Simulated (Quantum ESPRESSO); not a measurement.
# A short convergence ladder for NiPt (R3m, 2 atoms in the cell)

```yaml
crystal:
  lattice:
    - [1.34683, 0.77759, 4.20850]
    - [-1.34683, 0.77759, 4.20850]
    - [0.00000, -1.55519, 4.20850]
  atoms:
    - { symbol: Ni, position: [0.00396, 0.00396, 0.00396], spin: 2.0 }
    - { symbol: Pt, position: [0.50000, 0.50000, 0.50000] }
```
(The spins are starting values, not results.)

Base method: LDA (PZ), PSlibrary ultrasoft (LDA) pseudopotentials (plane waves; Quantum ESPRESSO 7.5).

Base settings: ecutwfc = 50 Ry; ecutrho = 500 Ry; occupations = smearing; smearing = fd; degauss = 0.0073499 Ry; nspin = 2; potentials = {Ni: Ni.pz-n-rrkjus_psl.1.0.0.UPF, Pt: Pt.pz-n-rrkjus_psl.1.0.0.UPF}; K_POINTS = automatic 5 5 5 0 0 0; conv_thr = 1e-11 Ry; mixing_beta = 0.4.

The count of work is k-points × plane waves × bands × iterations; it is no time. 

**The plane-wave cutoff**

Moved along: ecutrho.

The second cell is the first with its lattice scaled by 0.98.

The mesh stays at the base's, so the ladder's end is converged at best in this setting alone.

Only quantities that move along the ladder and can be compared are tabulated.

All runs start from the same moments. The net moment is smaller at the two lowest cutoffs and the same in the last two rows, so the steps up to 50 Ry include a change of the moment.

```tsv
ecutwfc	free energy less the last step's (meV/atom)	energy of the compressed cell less the first (meV/atom)	pressure (GPa)	largest difference of a force vector from the last step's (eV/Å)	net moment (μB/atom)	count of work / last
17.5 Ry	8490.62	-157.06	-404.82	0.594	0.240	0.052
22 Ry	1792.90	-21.89	-119.76	0.047	0.325	0.076
50 Ry	9.57	14.34	-5.70	0.001	0.540	0.26
120 Ry	0.00	14.25	-5.06	0.000	0.540	1.0
```

Coarsest ecutwfc that holds the net moment within 0.02 μB/atom of the last step, with all finer ones: 50 Ry, at 0.26 of the last step's count of work; the step before is off by 0.22 μB/atom.

Coarsest ecutwfc that holds the pressure within 1 GPa: not settled: the last two steps still differ by 0.64 GPa, over half the tolerance, so the ladder does not show it.

Coarsest ecutwfc that holds the free energy within 5 meV/atom: not settled: the last two steps still differ by 9.6 meV/atom, over half the tolerance, so the ladder does not show it.

At the lowest cutoff the pressure lies 400 GPa under the last step's, the usual sign of Pulay stress in an incomplete plane-wave basis.

On the base run: the starting cell comes from a database of computed structures (which also holds hypothetical and non-ambient phases and stackings), without a prior relaxation at this level. Its lattice was rescaled by up to half a per cent. One atom was moved a little off its site on purpose. The magnetic order is the one reached from the typed start; others were not searched systematically. In the base run, with a pressure of about -6 GPa the cell is away from its equilibrium volume at this level. Without a gap this mesh is coarse (it stands for a supercell whose shortest vector is 13 Å).
